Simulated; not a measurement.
The starting structures come from a database of crystals and need not be the phases stable at ambient conditions.

By PBEsol, the system below comes out a metal.

Without scattering a metal conducts by its projected Fermi surface.

Here is the system:

```yaml
crystal:
  lattice:
    - [2.57175, 0.00000, 0.00000]
    - [0.00000, 3.63700, 0.00000]
    - [0.00000, 1.81850, 1.81850]
  atoms:
    - { symbol: Be, position: [0.00000, 0.00000, 0.00000] }
    - { symbol: Co, position: [0.50000, 0.50000, 0.00000] }
```

The cell is taken as given; by PBEsol it stands under a pressure of -1.4 GPa.

Converged moments, in the order of the atoms: 0.02 and -0.38 μB, so spin up is the minority spin.

The current flows along the normal of the first two printed cell vectors, the (110) plane of the conventional cell. No spin-orbit coupling; the value is a mean over 0.1 eV about the Fermi level. The run is spin-polarised; the ferromagnetic order is imposed and was not compared with others.

**Question.** Estimate the ballistic conductance per area that PBEsol returns for this system.

**Answer.** 1.6 × 10¹⁵ S/m² for both spins, 1.1 from spin up and 0.52 from spin down (polarisation 35 %).
